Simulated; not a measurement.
The parent structure is C in the diamond structure (space group Fd-3m, No. 227; a = 3.5538 Å).

Levels (PAW): PBEsol (420 eV, spin-orbit coupling left out); r2SCAN (500 eV, no spin-orbit coupling); HSE06 (420 eV, no spin-orbit coupling).

At the geometry relaxed with PBEsol, these levels gave the following band gaps, in shuffled order: (a) 5.31 eV, (b) 4.38 eV, (c) 4.03 eV.

Question: Match each gap to its level.

Answer: (a) HSE06; (b) r2SCAN; (c) PBEsol.

Single points use the geometry relaxed with PBEsol. HSE06 was sampled on its mesh, a few special points and the semilocal edge points, so its gap is an upper bound. No phonon test of stability was made.
